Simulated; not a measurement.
For GePd2 (P-62m, No. 189), PBE-D3(BJ) (PAW) gives:

| Property | Value |
|---|---|
| equilibrium lattice constant a | 6.751 Å |
| c axis length | 3.377 Å |

### Question
What does r²SCAN+rVV10 (plane waves, PAW) give for the same quantities?

### Answer

- lattice constant a: 6.677 Å (shrinks by 1.1 %)
- lattice parameter c: 3.462 Å (grows by 2.5 %)

Changes are worked out from the printed values.

Unless a cell is named, each level is at its own relaxed cell (PBE-D3(BJ) 14.81, r²SCAN+rVV10 14.85 Å³/atom).

Caveats: the relaxation could not lower the start's symmetry, so the cell can be a saddle point above a distorted one (PBE-D3(BJ), r²SCAN+rVV10). The program's density-functional and Hartree–Fock values are scalar-relativistic unless marked +SOC, with PAW data made under PBE.
